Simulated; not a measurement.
**A computed series for NaF: response to strain**

Start from NaF in the rock salt structure (space group Fm-3m, No. 225; a = 4.701 Å). Axes: x, y, z lie along the cube axes.

Strains are applied to the cell and any free atomic positions relax; under biaxial strain the out-of-plane vector relaxes too.

Method: PBE, no SOC.

```csv
"biaxial strain, plane normal [001], relaxed out of plane (%)",out-of-plane strain (%)
0,0.00
0.5,-0.25
1,?
1.5,-0.71
2,-0.94
2.5,-1.16
3,-1.37
```

### Question
Fit ε⊥ = −νε + γε² (strains in %) to the rows shown and predict the withheld row.

### Answer
Least squares on the printed values gives ν = 0.50 (the biaxial Poisson response) and γ = 0.013 (largest residual 0.01 %); this predicts -0.48 %, and the run gives -0.48 %, in agreement.

Stability against distortions was not tested.
